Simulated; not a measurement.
Consider SiS$_{2}$ (space group Ibam, No. 72; a = 6.019 Å, b = 9.396 Å, c = 5.545 Å; made of chains).

The change: every Si is replaced by Zn; the structure is relaxed again. It keeps the space group but collapses from 26.1 to 18.7 Å³ per atom (a = 4.682 Å, b = 7.109 Å, c = 6.756 Å), and each S gains two S neighbours at 2.41 Å.

Levels (PAW): PBEsol (420 eV, spin-orbit coupling left out); r2SCAN (500 eV, scalar-relativistic without spin-orbit coupling).

One geometry, relaxed with PBEsol, under each level:

```json
[
 {"level": "PBEsol", "band gap": "zero", "pressure": "0.0 GPa"},
 {"level": "r2SCAN", "band gap": "?", "pressure": "?"}
]
```

**Question.** Give the withheld r2SCAN results.

**Answer.** 
- r2SCAN, band gap: zero
- r2SCAN, pressure: 2.2 GPa

Single points use the geometry relaxed with PBEsol. Their cutoffs differ, which shifts pressures a little. Whether these cells are dynamically stable was not tested. As relaxed here, ZnS2 is a hypothetical phase, not in the database extracts checked. All final runs are without spin polarisation. No dispersion term is included in the PBEsol runs. Gaps under 0.05 eV, about the width of the smearing, are given as zero. A zero or small gap of ZnS2 can be the functional's error rather than a property of the material.
